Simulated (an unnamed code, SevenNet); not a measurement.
For WTe2 (P6₃/mmc, No. 194, 6 atoms in the cell; start mp-1019322; a measured phase of this formula has another space group), the machine-learned potential SevenNet-l3i5 (trained on PBE and PBE+U data) gives:

```
Item                    Value
-------------------  --------
lattice constant a    3.561 Å
lattice parameter c  15.132 Å
```

Question: What does PBE-D3(BJ) in the unnamed code (PAW) give for the same quantities?

Answer: 
- lattice constant a: 3.500 Å (drops by 1.7 %)
- lattice parameter c: 13.736 Å (drops by 9.2 %)

Changes are worked out from the printed values.

Unless a cell is named, each level is at its own relaxed cell (SevenNet-l3i5 27.69, PBE-D3(BJ) 24.29 Å³/atom).

Levels without +SOC leave out spin–orbit coupling, which shifts energies and cells of such heavy elements.

Caveats: a distance lies near a switch of the dispersion term, which can move the cell (PBE-D3(BJ)); the relaxation could not lower the start's symmetry, so the cell can be a saddle point above a distorted one (SevenNet-l3i5, PBE-D3(BJ)). The unnamed code's density-functional and Hartree–Fock values are scalar-relativistic unless marked +SOC, with PAW data made under PBE.

A start named mp-… is a Materials Project structure, which need not be a measured phase.

The unnamed code is an electronic-structure program.
